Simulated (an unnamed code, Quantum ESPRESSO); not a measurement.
One structure in several programs: CoNiGe (P6_3/mmc, 6 atoms in the cell)

Self-consistent single point, run without magnetic moments in both programs; no magnetic order was tried, though one could change the pressure.

```
CELL_PARAMETERS angstrom
      3.99412     0.00000     0.00000
     -1.99706     3.45901     0.00000
      0.00000     0.00000     5.08234
ATOMIC_POSITIONS crystal
  Co 0.00000 0.00000 0.50000
  Co 0.00000 0.00000 0.00000
  Ni 0.33333 0.66667 0.75000
  Ni 0.66667 0.33333 0.25000
  Ge 0.33333 0.66667 0.25000
  Ge 0.66667 0.33333 0.75000
```

Shared settings, as the unnamed code writes them: kpoints.mp_grid.grid = 9 9 6; magnetization.spin_orbit = true; scf.occupations.method = fermi_dirac; scf.occupations.width = 0.0073 Ry. Potentials and cutoffs stand in the table.

```json
[
 {"code": "unnamed code", "model": "PBEsol with spin-orbit coupling, PAW files made with PBE", "pressure (GPa)": "-7.98", "cutoff": "default"},
 {"code": "Quantum ESPRESSO", "model": "PBEsol, spin-orbit coupling, PSlibrary fully relativistic PAW (PBE) pseudopotentials", "pressure (GPa)": "-6.39", "cutoff": "50 Ry"}
]
```

The spread over the programs that give each value: pressure within 1.59 GPa. The potentials and cutoffs differ, and convergence with the cutoff was not tested here, so the spread is not one of the programs alone.

The unnamed code's pressure is given at a fixed set of plane waves, as the other plane-wave codes print theirs; with its correction for the finite basis it is -7.86 GPa.

The starting cell comes from a database of computed structures (which also holds hypothetical and non-ambient phases and stackings), without a prior relaxation at this level.

Left out of this page: Elk and SIESTA (not drawn, or without a comparable value); FLEUR (with a known weakness of the program).

Keys are those of the unnamed code.
